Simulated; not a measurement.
A structure of SrB6 (CaB6 type start, 28-atom cell) (held in this type by symmetry, stable or not) off equilibrium:

```xyz
28
Lattice="4.1902 4.1902 4.1902 -4.1902 4.1902 -4.1902 -4.1902 4.1902 4.1902" Properties=species:S:1:pos:R:3 pbc="T T T"
Sr    -4.1902     4.1902     0.0000
Sr     0.0000     0.0000     0.0000
Sr     0.0000     4.1902     0.0000
Sr     0.0000     4.1902     4.1902
B     -0.8375     6.2853     2.0951
B     -0.8375     6.2853     6.2853
B     -5.0278     6.2853     2.0951
B     -0.8375     2.0951     2.0951
B     -3.3527     6.2853     2.0951
B      0.8375     2.0951     2.0951
B      0.8375     6.2853     2.0951
B      0.8375     6.2853     6.2853
B     -2.0951     7.5429     2.0951
B      2.0951     3.3527     2.0951
B     -2.0951     3.3527    -2.0951
B     -2.0951     3.3527     2.0951
B     -2.0951     5.0278     2.0951
B     -2.0951     5.0278    -2.0951
B      2.0951     5.0278     2.0951
B     -2.0951     9.2180     2.0951
B     -2.0951     6.2853     3.3527
B     -2.0951     6.2853    -0.8375
B     -2.0951     2.0951    -0.8375
B     -6.2853     6.2853    -0.8375
B     -2.0951     6.2853     0.8375
B     -2.0951     6.2853     5.0278
B     -6.2853     6.2853     0.8375
B     -2.0951     2.0951     0.8375
```

All values below come from r2SCAN (plane waves to 500 eV, PAW). Spin–orbit coupling is left out. Its k-point mesh 5×5×5, Fermi–Dirac width 0.05 eV.

Question: What forces act on the atoms (eV/Å, in the order given), and what is the pressure?

Answer: 
```tsv
atom	Fx	Fy	Fz
Sr1	0.000	0.000	0.000
Sr2	0.000	0.000	0.000
Sr3	0.000	0.000	0.000
Sr4	0.000	0.000	0.000
B5	-0.870	0.000	0.000
B6	-0.870	0.000	0.000
B7	-0.870	0.000	0.000
B8	-0.870	0.000	0.000
B9	0.870	0.000	0.000
B10	0.870	0.000	0.000
B11	0.870	0.000	0.000
B12	0.870	0.000	0.000
B13	0.000	-0.870	0.000
B14	0.000	-0.870	0.000
B15	0.000	-0.870	0.000
B16	0.000	-0.870	0.000
B17	0.000	0.870	0.000
B18	0.000	0.870	0.000
B19	0.000	0.870	0.000
B20	0.000	0.870	0.000
B21	0.000	0.000	-0.870
B22	0.000	0.000	-0.870
B23	0.000	0.000	-0.870
B24	0.000	0.000	-0.870
B25	0.000	0.000	0.870
B26	0.000	0.000	0.870
B27	0.000	0.000	0.870
B28	0.000	0.000	0.870
```

Pressure: -1.03 GPa.
